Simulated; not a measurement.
Step 11 of the relaxation of Be interstitial in zinc-blende GaP, charge +2: positions (Å) and forces (eV/Å). The numbers are results of PBE, PAW (plane waves to 420 eV), not measurements. 2×2×2 shifted k-points, no spin polarisation. The relaxation began from host sites, with small random moves. Other starts of this defect can end lower.

```
65
Lattice="11.0145 0.0000 0.0000 0.0000 0.0000 -11.0145 0.0000 11.0145 0.0000" Properties=species:S:1:pos:R:3:forces:R:3 pbc="T T T"
Ga    -0.2097    -0.0143     0.0427   -0.0504   -0.0096   -0.0936
Ga     0.0030     2.7601    -2.7342   -0.0104   -0.0406   -0.0205
Ga     2.7782     2.9424     0.0554   -0.0069    0.1053   -0.1411
Ga     2.8263    -0.0749    -3.0008   -0.1141    0.1427    0.0430
P      1.3620     4.1794    -1.3811   -0.0173   -0.0291    0.0212
P      1.3685     1.3891    -4.1516    0.0138    0.0450   -0.0710
P      4.0669     1.3554    -1.3603   -0.1437   -0.0039   -0.0640
P      4.0961     4.1627    -4.1484   -0.0158   -0.0141    0.0257
Ga    -0.0246     5.5479     0.0051    0.0261   -0.0024   -0.0338
Ga    -0.0518     8.2924    -2.8003   -0.0316   -0.0472   -0.0377
Ga     2.7696     8.2820     0.0285    0.0211   -0.0869    0.0087
Ga     2.7421     5.5449    -2.7660   -0.0041    0.0140   -0.0023
P      1.3948     9.7074    -1.3640   -0.0484    0.0246   -0.0764
P      1.3636     6.9163    -4.1350    0.0076   -0.0033    0.0039
P      4.1091     6.9056    -1.3785    0.0065    0.0082    0.0090
P      4.2139     9.5580    -4.2113   -0.0049   -0.0120   -0.0139
Ga    -0.0206     0.0097    -5.5278    0.0273    0.0333   -0.0142
Ga    -0.0488     2.8018    -8.2810   -0.0329    0.0320    0.0195
Ga     2.7524     2.7840    -5.5361   -0.0789   -0.0750    0.0336
Ga     2.7588    -0.0116    -8.2734    0.0283   -0.0131    0.0574
P      1.3655     4.1407    -6.9088    0.0068   -0.0035   -0.0091
P      1.3856     1.3643    -9.7199    0.0016   -0.0279   -0.0609
P      4.1080     1.3878    -6.8987    0.0151   -0.0067   -0.0273
P      4.1849     4.1785    -9.5883   -0.0175    0.0137    0.0065
Ga    -0.0091     5.5117    -5.5038   -0.0321   -0.0146   -0.0035
Ga     0.0075     8.2427    -8.2310   -0.0058    0.0081   -0.0148
Ga     2.7372     8.2423    -5.5533    0.0309    0.0410    0.0293
Ga     2.7410     5.5358    -8.2605    0.0161   -0.0145   -0.0011
P      1.3668     9.6564    -6.8919    0.0001    0.0054   -0.0211
P      1.3689     6.9039    -9.6443    0.0040    0.0168   -0.0125
P      4.1355     6.8777    -6.8910   -0.0156    0.0076   -0.0048
P      4.1370     9.6318    -9.6165    0.0124    0.0038   -0.0091
Ga     5.4928    -0.0198     0.0250    0.0704   -0.0210    0.0286
Ga     5.4683     2.7980    -2.7959    0.0695    0.0600   -0.0551
Ga     8.2178     2.7819     0.0055    0.0059   -0.0180   -0.0297
Ga     8.2174     0.0058    -2.7726   -0.0054    0.0311    0.0084
P      6.8486     4.1386    -1.3839    0.0013   -0.0063   -0.0116
P      6.8476     1.3893    -4.1373    0.0121    0.0028    0.0077
P      9.5782     1.3999    -1.3914    0.0468    0.0295   -0.0107
P      9.6522     4.1195    -4.1209   -0.0337    0.0121   -0.0081
Ga     5.5082     5.5464    -0.0133   -0.0120   -0.0151    0.0166
Ga     5.5418     8.2221    -2.7376   -0.0350    0.0408   -0.0362
Ga     8.2278     8.2605    -0.0124    0.0003   -0.0026    0.0013
Ga     8.2660     5.4983    -2.7554    0.0030   -0.0039   -0.0495
P      6.8641     9.6526    -1.3813   -0.0025   -0.0071    0.0233
P      6.9000     6.8704    -4.1351   -0.0236    0.0071    0.0189
P      9.6290     6.9134    -1.3859    0.0101    0.0114    0.0214
P      9.6077     9.6734    -4.1505    0.0132    0.0215    0.0150
Ga     5.5238     0.0198    -5.5598   -0.0432   -0.0307    0.0339
Ga     5.5289     2.7462    -8.2340   -0.0165    0.0053   -0.0055
Ga     8.2569     2.7631    -5.5014    0.0277    0.0292    0.0091
Ga     8.2364     0.0125    -8.2591   -0.0021    0.0100   -0.0032
P      6.8893     4.1384    -6.8732   -0.0085   -0.0087   -0.0235
P      6.8671     1.3838    -9.6463   -0.0096   -0.0169    0.0076
P      9.6297     1.3889    -6.9045    0.0092   -0.0185   -0.0154
P      9.6105     4.1595    -9.6602    0.0070   -0.0211   -0.0355
Ga     5.5112     5.5119    -5.5079    0.0135    0.0166   -0.0105
Ga     5.5132     8.2550    -8.2544    0.0178   -0.0249    0.0400
Ga     8.2552     8.2605    -5.5089   -0.0077   -0.0172   -0.0133
Ga     8.2516     5.5177    -8.2541   -0.0121   -0.0013    0.0235
P      6.8901     9.6341    -6.8937   -0.0085    0.0188    0.0043
P      6.8809     6.8901    -9.6337   -0.0020   -0.0078   -0.0425
P      9.6277     6.8811    -6.8746    0.0215    0.0100   -0.0075
P      9.5916     9.5868    -9.5892   -0.0036    0.0080    0.0033
Be     2.0111     0.7229    -0.8388    0.3084   -0.1889    0.5685
```

The cell's energy here lies 0.45 eV above the relaxed end, reached after 20 steps.
